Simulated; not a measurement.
The reference is Rb2MnF5 (space group P4/mmm, No. 123; ferromagnetic; a cell from a computed database, its experimental status unchecked).

Rb$_{2}$MnF$_{5}$ is taken in the tetragonal space group P4/mmm (No. 123), Pearson symbol tP8. Lattice parameters: a = b = 6.0193 Å, c = 4.1796 Å, α = β = γ = 90.00°. Rb on 2e has 10 F at 2.994–3.010 Å. Mn on 1a is coordinated by 4 F at 1.872 Å and 2 F at 2.090 Å (octahedral). F1 on 1b is surrounded by 2 Mn at 2.090 Å and 4 Rb at 3.010 Å (octahedral). F2 on 4j is surrounded by 1 Mn at 1.872 Å and 4 Rb at 2.994 Å (square pyramidal). (Neighbours: up to the widest gap in distance over summed covalent radii, below 1.35, at either atom; cation-cation and far metal-metal contacts left out.)

Calculations: PBEsol+U (U_eff on d states: Mn 3.90 eV)/PAW, no SOC.

Each order is relaxed in cell and atoms; arrows give the starting signs on the magnetic atoms.

One change was made to it. Results:

| quantity | base | after |
|---|---|---|
| gap character (in this cell's own zone, which can be folded) | – | direct at S |
| energy relative to the base (σ→0) | 0 meV/atom | 0 meV/atom |
| band gap | 1.18 eV | 1.28 eV |
| magnetic state | ferromagnetic | antiferromagnetic (moments cancel) |

**Question.** Which change produced these results?
A. ↑↓ start, q = (0, 0, 1/2), 16 atoms
B. ↑↓ start, q = (0, 1/2, 0), 16 atoms
C. ↑↓ start, q = (1/2, 1/2, 0), 16 atoms
D. ↑↓ start, q = (0, 1/2, 1/2), 16 atoms

**Answer.** B, ↑↓ start, q = (0, 1/2, 0), 16 atoms. For comparison, the band gap in the other runs: ↑↓ start, q = (0, 1/2, 1/2), 16 atoms gives 2.14 eV; ↑↓ start, q = (1/2, 1/2, 0), 16 atoms gives 1.35 eV; ↑↓ start, q = (0, 0, 1/2), 16 atoms gives 2.04 eV.

The magnetic state is the one reached from the starting moments; the real material's order can differ, and small cells can't hold many antiferromagnetic ones. Stability against distortions was not tested. Where the two band edges lie in opposite spin channels, the gap is a spin-flip gap. The U values are a database's picks, fitted on other projectors than the ortho-atomic ones used here. Labels are those of the standard path for the cell's own space group.
